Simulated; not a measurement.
By PBEsol, each system below comes out a metal.

G/A = (e²/h) × open channels of both spins per area, as a mean over 0.1 eV about the Fermi level, without spin-orbit coupling, for the cells as given.

A. ScAu (Pm-3m, CsCl type, not sure to be the ambient phase, 2 atoms a cell, 19.5 Å³ an atom, -3 GPa at this level), current normal to (111)
B. TiPt (Pm-3m, CsCl type, not sure to be the ambient phase, 2 atoms a cell, 16.1 Å³ an atom, -7 GPa at this level), current normal to (110)
C. TaCo₃ (Pm-3m, Cu3Au type, not sure to be the ambient phase, 4 atoms a cell, 11.9 Å³ an atom, -7 GPa at this level), current normal to (110), started ferromagnetic but converged without moments, so the value is for a non-magnetic state

Task: Put the candidates in order of ballistic conductance per area, highest first, for PBEsol.

Result: B (1.3 × 10¹⁵ S/m²), A (0.86 × 10¹⁵ S/m²), C (0.77 × 10¹⁵ S/m²)
